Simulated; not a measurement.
Band structure of a (001) slab of GaAgSe2 (cut from a parent of space group no. 122; 16 atoms in the cell).

```yaml
crystal:
  lattice:
    - [5.83927, 0.00000, 0.00000]
    - [0.00000, 5.83927, 0.00000]
    - [0.00000, 0.00000, 23.71050]
  atoms:
    - { symbol: Ga, position: [0.50000, 0.00000, 0.35373] }
    - { symbol: Ga, position: [0.50000, 0.50000, 0.70477] }
    - { symbol: Ga, position: [0.00000, 0.50000, 0.58776] }
    - { symbol: Ga, position: [0.00000, 0.00000, 0.47075] }
    - { symbol: Ag, position: [0.00000, 0.00000, 0.70477] }
    - { symbol: Ag, position: [0.00000, 0.50000, 0.35373] }
    - { symbol: Ag, position: [0.50000, 0.50000, 0.47075] }
    - { symbol: Ag, position: [0.50000, 0.00000, 0.58776] }
    - { symbol: Se, position: [0.25000, 0.21836, 0.41224] }
    - { symbol: Se, position: [0.71836, 0.25000, 0.29523] }
    - { symbol: Se, position: [0.75000, 0.78164, 0.41224] }
    - { symbol: Se, position: [0.28164, 0.75000, 0.29523] }
    - { symbol: Se, position: [0.75000, 0.71836, 0.64627] }
    - { symbol: Se, position: [0.21836, 0.75000, 0.52926] }
    - { symbol: Se, position: [0.25000, 0.28164, 0.64627] }
    - { symbol: Se, position: [0.78164, 0.25000, 0.52926] }
```

Method of the run: PBE, PAW files (plane waves).

Settings: basis.ecutwfc = 420 eV; kpoints.mp_grid.grid = 3 3 1; hamiltonian.xc = pbe; hamiltonian.pseudopotentials = {kind: paw} (the program's default PAW files); scf.occupations.method = methfessel_paxton; scf.occupations.width = 0.2 eV; kpoints.band_path.path = [[0.5, 0.5, 0.0], [0.0, 0.0, 0.0], [0.0, 0.5, 0.0], [0.5, 0.5, 0.0]]; kpoints.band_path.npoints = 6.

The starting cell comes from a database of computed structures (which also holds hypothetical and non-ambient phases and stackings), without a prior relaxation at this level. The slab is cut from that crystal, and its faces are unrelaxed. Its lattice was rescaled in the plane by a random factor within 2.5 % of one. Spin polarisation is off, though cut faces can carry moments; the slab shows no gap. The two faces of this cut differ, and no dipole correction was used.

Levels in eV from the Fermi level, bands 125 to 132:
```csv
point,125,126,127,128,129,130,131,132
M,-0.54,-0.37,-0.24,0.00,0.36,0.92,1.20,2.30
Γ,-0.83,-0.69,-0.06,0.13,0.19,1.19,1.39,1.98
X,-0.63,-0.52,-0.29,-0.15,-0.08,1.00,2.47,2.65
```

Bands cross the Fermi level along this path, so the cell is metallic at this level.

Keys are those of the program.
